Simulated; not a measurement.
KNbO$_{3}$ (Amm2), PBEsol with spin-orbit coupling, rigid bands: N_v = 2.45e20 cm⁻³ at 300 K and a hole conductivity mass of 1.27 mₑ along x (a = (3.96, 0.00, 0.00) Å; b = (0.00, 2.84, 2.85) Å; c = (0.00, -2.84, 2.85) Å).

Problem. For 1e17 holes per cm³ at 300 K, place the Fermi level, estimate the Seebeck coefficient of a parabolic band with constant τ, and give mobility and conductivity for τ = 20 fs.

Solution. The level lies k_BT ln(N_v/p) = 0.202 eV above the valence-band maximum. S ≈ +(k_B/e)[ln(N_v/p) + 5/2] = 888 μV/K, against 918 μV/K from the full bands (mean over directions). μ = eτ/m = 27.7 cm²/(V·s) and σ = peμ = 0.444 S/cm. τ is assumed, not computed.

Band transport and this doping are assumed; polarons and phonon drag are left out.

Formula and space group known from diffraction (Crystallography Open Database), not checked to be the room-temperature form: KNbO3 (Amm2).
